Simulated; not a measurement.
## Pressure series in ZnGeP2

The reference is ZnGeP₂ in the chalcopyrite structure (space group I-42d, No. 122; a = 5.424 Å, c = 10.710 Å).

Cell and atoms are relaxed at each pressure.

Level of theory: PBEsol, PAW, 420 eV (without spin-orbit coupling).

```
pressure (GPa)  volume per atom (Å³/atom)
--------------  -------------------------
-1                                 19.936
0                                  19.694
0.9                                19.487
2.1                                19.229
4.5                                18.764
9                                       ?
15                                 17.237
22.5                               16.449
30                                 15.808
```

Problem. Fit the third-order Birch–Murnaghan form P(V) = (3B₀/2)[(V₀/V)^(7/3) − (V₀/V)^(5/3)]·[1 + (3/4)(B₀′ − 4)((V₀/V)^(2/3) − 1)] (squares taken in P) to the rows shown and predict the withheld row.

Solution. Least squares on the printed values gives V₀ = 19.693 Å³/atom, B₀ = 83.9 GPa, B₀′ = 4.4; this predicts 18.029 Å³/atom, and the run gives 18.028 Å³/atom, in agreement.

Load acts through the strain it causes; cell and atoms are relaxed under it. Whether these cells are dynamically stable was not tested. Competing high-pressure phases were not computed.
